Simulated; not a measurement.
Abridged output:

```
Pseudopotential: Mo, paw, valence charge 14
Pseudopotential: Ir, paw, valence charge 17
Crystal: 6 atoms, lattice volume = 84.315 Å³
Basis set: ecut = 420 eV, 1657 PW (Γ), exchange–correlation on 40×40×180 points (8 copies of the dense FFT grid, shifted against one another)
Bands: 58, of which v1, the nominal top of the filled ones, is band 48 counted from 1 (47 counted from 0)
Symmetry: 24 space group operations
k-points: 132 of 1600
Functional: x = pbesol(κ = 0.804, μ = 0.12345679012345678), c = pbesol(β = 0.046)
SCF iter   1: F=—  HF=-56996.842355 eV  |F-HF|=—  |Δ(HF+E_count)|=         —  Δρ=1.15e-2  dr2=1.65e-1  ethr=1.77e-3  ⟨swp⟩=5.6  Hψ=24800  notcnv=0  defer=25
SCF iter   2: F=—  HF=-56996.834486 eV  |F-HF|=—  |Δ(HF+E_count)|=   7.87e-3  Δρ=6.44e-3  dr2=6.19e-2  ethr=1.72e-4  ⟨swp⟩=1.2  Hψ=8885  notcnv=0  defer=71
SCF 1 converged in 8 iterations: F = -56996.828828 eV  dr2 = 8.23e-11
SCF converged after 8 iterations
Free energy (F): -56996.828828 eV
Internal energy: -56996.797321 eV  (E = F + TS)
E sigma→0 (E₀):  -56996.813075 eV
Entropy (-TS):   -0.031507 eV (-5.251 meV/atom)
Fermi energy:    24.958412 eV
  E_disp       = -4.442704  (pairwise vdW)
--- Forces (eV/Å), atoms counted from 1 ---
  atom   1  Mo    -0.00000000     0.00000000     0.00000000
  atom   2  Mo    -0.00000000    -0.00000000    -0.00000000
  atom   3  Ir    -0.00000000     0.00000000    -0.00033093
  atom   4  Ir     0.00000000    -0.00000000    -0.00033093
  atom   5  Ir    -0.00000000    -0.00000000     0.00033093
  atom   6  Ir     0.00000000     0.00000000     0.00033093
--- Stress (GPa, compression-positive) ---
       -0.003606       0.000000      -0.000000
        0.000000      -0.003606       0.000000
       -0.000000       0.000000      -0.001769
  P = ⅓ Tr σ = -0.0030 GPa (-0.030 kbar)
```

What was computed, and what are the main results?

MoIr2, 6 atoms in the cell, with PBEsol-D3(BJ), PAW, 420 eV (no spin-orbit coupling). The last SCF converged to F = -56996.828828 eV, or -9499.4715 eV per atom, at a pressure of 0.00 GPa. The total energy compares only with runs of the same code, potentials and settings.

Whether these cells are dynamically stable was not tested. The final runs are not spin-polarised. The cell was made from MoSe2 by this change: Se → Ir; the result is a hypothetical phase, not in the database extracts checked. MoIr2 changed shape or symmetry markedly on relaxing and may have left the parent's structure type.
